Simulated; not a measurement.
Worked example: self-consistent single point of Lu₃GaC (P4mm, 5 atoms in the cell) in the unnamed code.

Method of the run: LDA (PW92), default PAW files made with PBE (plane waves; the unnamed code).

```xyz
5
Lattice="4.6998 0.0000 0.0000 0.0000 4.6998 0.0000 0.0000 0.0000 4.6998" Properties=species:S:1:pos:R:3 pbc="T T T"
Lu     2.3999     0.0000     0.0000
Lu     0.0000     2.3499     0.0000
Lu     0.0000     0.0000     2.3499
Ga     2.3499     2.3499     2.3499
C      0.0000     0.0000     0.0000
```

Reference input (self-consistent single point, DFT, LDA (PW92), plane waves, default PAW files made with PBE): basis.ecutwfc = 420 eV; kpoints.mp_grid.grid = 7 7 7; hamiltonian.xc = lda; hamiltonian.pseudopotentials = {kind: paw} (the program's default PAW files); scf.occupations.method = fermi_dirac; scf.occupations.width = 0.1 eV. This run's input differs from it in these lines:

Unnamed-code input:
```diff
@@ -14,3 +14,3 @@
 kpoints:
-  mp_grid: { grid: [7, 7, 7] }
+  mp_grid: { grid: [12, 12, 12] }
 hamiltonian:
@@ -19,3 +19,3 @@
 scf:
-  occupations: { method: fermi_dirac, width: 0.1 eV }
+  occupations: { method: gaussian, width: 0.1 eV }
 output:
```

Log, with long lists cut:

```
SCF iter   1: F=—  HF=-47431.557134 eV  |F-HF|=—  |Δ(HF+E_count)|=         —  Δρ=6.37e-3  dr2=6.05e-2  ethr=1.77e-3  ⟨swp⟩=7.0  Hψ=47042  notcnv=0  defer=28
all-band conjugate gradients solve this SCF's bands
preconditioner: auto → Kerker (q_TF=auto, 2.674 Å⁻¹)
SCF iter   2: F=—  HF=-47431.536934 eV  |F-HF|=—  |Δ(HF+E_count)|=   2.02e-2  Δρ=2.91e-3  dr2=1.27e-2  ethr=6.57e-5  ⟨swp⟩=2.5  Hψ=23585  notcnv=0  defer=187
   [... lines left out ...]
SCF iter   8: F=—  HF=-47431.533916 eV  |F-HF|=—  |Δ(HF+E_count)|=   1.26e-7  Δρ=3.36e-5  dr2=9.84e-7  ethr=1.56e-9  ⟨swp⟩=3.0  Hψ=27344  notcnv=0  defer=196
SCF iter   9: F=—  HF=-47431.533915 eV  |F-HF|=—  |Δ(HF+E_count)|=   9.08e-7  Δρ=1.42e-5  dr2=2.35e-7  ethr=1.07e-9  ⟨swp⟩=3.0  Hψ=23918  notcnv=0  defer=196
SCF iter  10: F=—  HF=-47431.533915 eV  |F-HF|=—  |Δ(HF+E_count)|=   4.57e-8  Δρ=1.18e-5  dr2=1.13e-7  ethr=1.09e-10  ⟨swp⟩=14.2  Hψ=76954  notcnv=0
SCF iter  11: F=-47431.533915 eV  HF=-47431.533915 eV  |F-HF|=1.28e-8  |Δ(HF+E_count)|=   1.10e-7  Δρ=3.24e-6  dr2=1.26e-8  ethr=1.09e-10  ⟨swp⟩=6.5  Hψ=54972  notcnv=0
SCF 1 converged in 11 iterations: F = -47431.533915 eV  dr2 = 1.26e-8
Free energy (F): -47431.533915 eV
Internal energy: -47431.530907 eV  (E = F + TS)
E sigma→0 (E₀):  -47431.532411 eV
Entropy (-TS):   -0.003008 eV (-0.602 meV/atom)
Fermi energy:    13.179181 eV
--- Forces (eV/Å), atoms counted from 1 ---
  atom   1  Lu    -0.54404055     0.00000000     0.00000000
  atom   2  Lu     0.17287094     0.00000000     0.00000000
  atom   3  Lu     0.17287094    -0.00000000     0.00000000
  atom   4  Ga     0.04115954     0.00000000     0.00000000
  atom   5  C      0.15714252    -0.00000000     0.00000000
--- Stress (GPa, compression-positive) ---
       -5.666498      -0.000000       0.000000
       -0.000000      -5.830706       0.000000
        0.000000       0.000000      -5.830706
  P = ⅓ Tr σ = -5.7760 GPa (-57.760 kbar)
  The stress holds the Pulay correction. Without it, at fixed plane waves, as pw.x and ABINIT print it: P = -5.8772 GPa
```

The run converged in 11 iterations. Against the reference run the free energy goes up by 2.2 meV/atom, the pressure stays at -5.78 GPa and the largest force hardly changes (0.549 to 0.544 eV/Å).

The starting cell comes from a database of computed structures (which also holds hypothetical and non-ambient phases and stackings), without a prior relaxation at this level. Its lattice was rescaled by up to half a per cent. One atom was moved a little off its site on purpose. With a pressure of about -6 GPa the cell is away from its equilibrium volume at this level. The unnamed code's pressure includes its estimate of the finite-basis (Pulay) stress.

Cost on one core of a shared machine: roughly 3 min.
